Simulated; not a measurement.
Results of Hartree–Fock (PAW) for MgO2H2 (P-3m1, No. 164).

Run with plane-wave cutoff 460 eV, 9×9×6 k mesh (along the axes of the cell as run), Fermi–Dirac smearing 0.01 eV, scalar-relativistic PAW data made under PBE.

Cell (relaxed at this level):

```cif
data_H2MgO2
_chemical_formula_sum 'Mg1 H2 O2'
_space_group_name_H-M_alt 'P 1'
_space_group_IT_number 1
_cell_length_a 3.14261
_cell_length_b 3.14261
_cell_length_c 5.30151
_cell_angle_alpha 90.000
_cell_angle_beta 90.000
_cell_angle_gamma 120.000
loop_
_space_group_symop_operation_xyz
  'x, y, z'
loop_
_atom_site_label
_atom_site_type_symbol
_atom_site_fract_x
_atom_site_fract_y
_atom_site_fract_z
_atom_site_occupancy
Mg1 Mg 0.00000 0.00000 0.00000 1
H1 H 0.33333 0.66667 0.37148 1
H2 H 0.66667 0.33333 0.62852 1
O1 O 0.33333 0.66667 0.19523 1
O2 O 0.66667 0.33333 0.80477 1
```

**Question.** What does this level give for the band gap?

**Answer.** 
- band gap: 14.28 eV (on the SCF k mesh)

Note: the volume lies 11 % above that of the published cell.

Computed values are for the static lattice.

The result took roughly 23 core-minutes.
